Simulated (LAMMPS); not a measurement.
Liquid Mo at 4630 K and zero pressure, started from the melt, with several potentials, in cells of 1024 atoms (MEAM) and 250 atoms (both SNAP potentials).

Interatomic potentials used:
- MEAM library.meam-Mo: classical MD, pair style meam, file library.meam (library.meam-Mo) (LAMMPS); Baskes, Phys Rev B, 46, 2727-2742 (1992)
- SNAP Mo_Zuo_JPCA2020.quadratic.snap: MD with a machine-learned potential, pair style snap, file Mo_Zuo_JPCA2020.quadratic.snap (LAMMPS); Y. Zuo, C. Chen, X, Li, Z. Deng, Y. Chen, J. Behler, G. Csányi, A. V. Shapeev, A. P. Thompson, M. A. Wood, S. P. Ong, "Performance and Cost Assessment of Machine Learning Interatomic Potentials" J. Phys. Chem. A 124, 4, 731-745 (2020)
- SNAP Mo_Zuo_JPCA2020.snap: MD with a machine-learned potential, pair style snap, file Mo_Zuo_JPCA2020.snap (LAMMPS); Y. Zuo, C. Chen, X, Li, Z. Deng, Y. Chen, J. Behler, G. Csányi, A. V. Shapeev, A. P. Thompson, M. A. Wood, S. P. Ong, "Performance and Cost Assessment of Machine Learning Interatomic Potentials" J. Phys. Chem. A 124, 4, 731-745 (2020)

| potential | state | volume | first peak of g(r) | coordination number | self-diffusion coefficient of Mo (not corrected for cell size) | mean frequency of the velocity spectrum | rough cost (ms per atom and simulated ps) |
|---|---|---|---|---|---|---|---|
| MEAM library.meam-Mo | liquid | 21.63 ± 0.02 Å³/atom | 2.58 Å, height 2.1 | 6.80 (counted to 3.34 Å) | (1.17 ± 0.02) × 10^-4 cm²/s | 4.9 THz | 3 to 10 |
| SNAP Mo_Zuo_JPCA2020.quadratic.snap | liquid | 25.0 ± 0.1 Å³/atom | 2.48 Å, height 2.1 | 4.80 (counted to 3.34 Å) | (3.8 ± 0.4) × 10^-5 cm²/s | 5.6 THz | 30 to 100 |
| SNAP Mo_Zuo_JPCA2020.snap | liquid | 18.07 ± 0.01 Å³/atom | 2.62 Å, height 2.1 | 12.8 (counted to 3.86 Å) | (1.3 ± 0.1) × 10^-4 cm²/s | 4.1 THz | 30 to 100 |

Costs are rough: whole-run CPU time with set-up and analysis, from shared machines, in bands a factor of about three wide.

Caution: the potential MEAM library.meam-Mo is a first-neighbour MEAM set with a 4 Å cutoff, used here without a parameter file and away from the static properties it was fitted to.

Caution: a run this short can hold a crystal over, or a liquid under, the potential's own melting point, which these runs don't give.

Caution (row SNAP Mo_Zuo_JPCA2020.quadratic.snap): enthalpy drifts during the constant-pressure average, so the volume, structure and diffusion coefficient are not equilibrium values. The open structure with about five neighbours is unphysical for liquid Mo, a densely packed metal: the potential fails in this melt.

States go by the mean squared displacement: a species diffuses where it passes 1.5 Å², still rises and gives D over 1e-6 cm²/s; a crystal has left its structure where atoms lie 0.35 Å off their sites on average or a cubic box changes its shape by 3 %, or the axial ratios of another lie 8 % off the starting cell's, which the potential's own relaxation can also do.

Errors of D are the spread over four groups of atoms in one short run; a floor of about 5 %, a picked value, is safer.

The ± values are statistical; the model's systematic error is not in them.
